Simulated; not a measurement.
Take ZnSe in the zinc blende structure (space group F-43m, No. 216; a = 5.7330 Å) as the base. Axes: x, y, z lie along the cube axes.

It is then changed as follows: uniaxial stress, 1 GPa compression along z, with the cell and atoms free to relax against it.

Levels (PAW): PBE (420 eV, without spin-orbit coupling); r2SCAN (500 eV, spin-orbit coupling left out); HSE06 (420 eV, spin-orbit coupling left out); PBE+SOC (420 eV, with spin-orbit coupling).

At the geometry relaxed with PBE, these levels gave the following band gaps, in shuffled order: (a) 1.01 eV, (b) 1.10 eV, (c) 2.21 eV, (d) 1.67 eV.

Match each gap to its level.

(a) PBE+SOC; (b) PBE; (c) HSE06; (d) r2SCAN.

Single points use the geometry relaxed with PBE. The spin-orbit shifts are approximate. Load acts through the strain it causes; cell and atoms are relaxed under it. Stability under load was not tested beyond the relaxation.
